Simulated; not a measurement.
Checking a run of the unnamed code on a (101) slab of Pd (cut from a parent of space group no. 225; 12 atoms in the cell). The aim is a self-consistent single point with DFT, PBE, plane waves, PAW files.

Cell that was meant: a = 3.8668 Å, b = 5.4684 Å, c = 16.9249 Å, α = 90.00°, β = 90.00°, γ = 90.00°.

Part of the input:

Unnamed-code input:
```yaml
  xc: pbe
  pseudopotentials: { paw: { folder: ./paw }, kind: paw }
scf:
  occupations: { method: methfessel_paxton, width: 0.1 Ry }
output:
  forces: true
  eigenvalues: true
```

The program printed (abridged):

```
   [... lines left out ...]
Bands: 156, of which v1, the nominal top of the filled ones, is band 108 counted from 1 (107 counted from 0)
Symmetry: 16 space group operations
Space group: Pmmn (ITA 59), of the structure as read, at distance tolerance 7.1e-5 Å
k-points: 6 of 15
Initial density: superposition of atomic densities (neutral atoms: chi_scale 0, normalization atom)
Initial wavefunctions: pseudopotential atomic-orbital guess
Eigensolver: davidson
Functional: x = pbe(κ = 0.804, μ = 0.2195149727645171), c = pbe(β = 0.06672455060314922)
SCF iter   1: F=—  HF=-83682.613899 eV  |F-HF|=—  |Δ(HF+E_count)|=         —  Δρ=1.13e-1  dr2=5.89e1  ethr=3.10e-3  ⟨swp⟩=12.0  Hψ=4747  notcnv=0
all-band conjugate gradients solve this SCF's bands
preconditioner: auto → LDOS
SCF iter   2: F=—  HF=-83689.457569 eV  |F-HF|=—  |Δ(HF+E_count)|=    6.84e0  S|Δr|=    0.00e0  Δρ=1.41e-1  dr2=6.54e1  ethr=3.10e-3  ⟨swp⟩=3.0  Hψ=2257  notcnv=0  defer=120
   [... lines left out ...]
SCF iter   8: F=—  HF=-83671.134727 eV  |F-HF|=—  |Δ(HF+E_count)|=   4.76e-5  S|Δr|=    0.00e0  Δρ=4.55e-5  dr2=1.71e-5  ethr=5.89e-8  ⟨swp⟩=2.0  Hψ=1186  notcnv=0  defer=3
SCF iter   9: F=—  HF=-83671.134287 eV  |F-HF|=—  |Δ(HF+E_count)|=   4.40e-4  S|Δr|=    0.00e0  Δρ=2.42e-5  dr2=2.52e-6  ethr=7.92e-9  ⟨swp⟩=2.2  Hψ=1154  notcnv=0  defer=3
SCF iter  10: F=-83671.134286 eV  HF=-83671.134286 eV  |F-HF|=6.53e-9  |Δ(HF+E_count)|=   2.71e-7  S|Δr|=    0.00e0  Δρ=2.58e-6  dr2=2.04e-8  ethr=4.63e-11  ⟨swp⟩=16.3  Hψ=6124  notcnv=0
SCF 1 converged in 10 iterations: F = -83671.134286 eV  dr2 = 2.04e-8
Stability not checked (fill_not_monotonic)
Free energy (F): -83671.134286 eV
Internal energy: -83670.519821 eV  (E = F + TS)
E sigma→0 (E₀):  -83670.980670 eV
Entropy (-TS):   -0.614465 eV (-51.205 meV/atom)
Fermi energy:    7.398010 eV
--- Forces (eV/Å), atoms counted from 1 ---
  atom   1  Pd     0.00000000    -0.00000000    -0.50280152
  atom   2  Pd     0.00000000     0.00000000     0.26401932
  atom   3  Pd     0.00000000    -0.00000000    -0.50280152
   [... lines left out ...]
  atom  12  Pd     0.00000000     0.00000000     0.50280152
--- Stress (GPa, compression-positive) ---
        0.385127       0.000000       0.000000
        0.000000       1.422283       0.000000
        0.000000       0.000000       0.528531
  P = ⅓ Tr σ = 0.7786 GPa (7.786 kbar)
  The stress holds the Pulay correction. Without it, at fixed plane waves, as pw.x and ABINIT print it: P = 0.7474 GPa
```

Question: Is this run sound? If not, what is wrong?

Answer: The run is not sound. The fault is a smearing width that is far too large. A width of many tenths of an electronvolt moves electrons far across the Fermi level or the gap, and the free energy and its derivatives carry a large smearing term. To fix it, use a width small against the gap or band features. The run converged in 10 iterations without an error; against the sound input the free energy falls by 61.2 meV/atom and the largest force stays at 0.503 eV/Å.

An input that runs soundly differs in these lines (not the only fix; some lines may just follow from the change or write a value another way):
```diff
-  occupations: { method: methfessel_paxton, width: 0.1 Ry }
+  occupations: { method: methfessel_paxton, width: 0.02 Ry }
```

With that input, the run converged in 13 iterations: free energy E − TS (on the zero of these files) -83670.3997 eV; Fermi level (on the code's own zero) 7.28 eV; pressure averaged over the cell with its vacuum 1.11 GPa; largest force (vector length) 0.503 eV/Å (DFT, PBE, plane waves, PAW files).

On the sound input: the starting cell comes from a database of computed structures (which also holds hypothetical and non-ambient phases and stackings), without a prior relaxation at this level. The slab is cut from that crystal, and its faces are unrelaxed. Its lattice was rescaled in the plane by a random factor within 2.5 % of one. Spin polarisation is off. Without a gap this mesh is coarse (it stands for a supercell whose shortest in-plane vector is 16 Å).
